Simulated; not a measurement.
Functionals compared on SiH3 on the 1x1 (10-10) surface of wurtzite AlN (cut with top plane Al + N), one in a 2x1 cell, started at the site 'top N', in the program (plane waves, PAW). The structure was relaxed with PBE; the other rows are single points on it, each with its references at the same level. Cutoff 420 eV (500 eV for r2SCAN). The points keep PBE's geometry, so the relaxation of a polaron and the settling of charge on one site are left out.

Slab: 36 atoms, 8.9 Å thick at the start under the adsorbate (thin: gaps and levels are the slab's own); k 3x4x1, smearing 0.01 eV, dipole-corrected; 16 atoms held, the rest relaxed; no symmetry held; spin-polarised, ending with about 0.8 μB a cell; orders that need a larger cell were not tried, no spin-orbit, no U, no dispersion correction. At the end it is bonded to Al + N. In PBE it is, or lies within 0.03 eV of, the lowest of the starts that converged. These notes are the PBE run's. RPBE: The program's check for a lower electronic state was not made. r2SCAN: The program's check for a lower electronic state was not made. Adsorption energies are against SiH4(g) − ½ H2(g). A negative adsorption energy means that the adsorbate is more stable on the surface than in its reference.

| functional | adsorption energy (eV) | rough cost of the single point |
|---|---|---|
| PBE | -0.18 | – |
| RPBE | [?] | very roughly 7 core-minutes |
| r2SCAN | -0.34 | about 14 core-minutes (a rough figure) |

Complete the blanks.


- RPBE, adsorption energy (eV): 0.05

The program is a quantum-chemistry and plane-wave code.
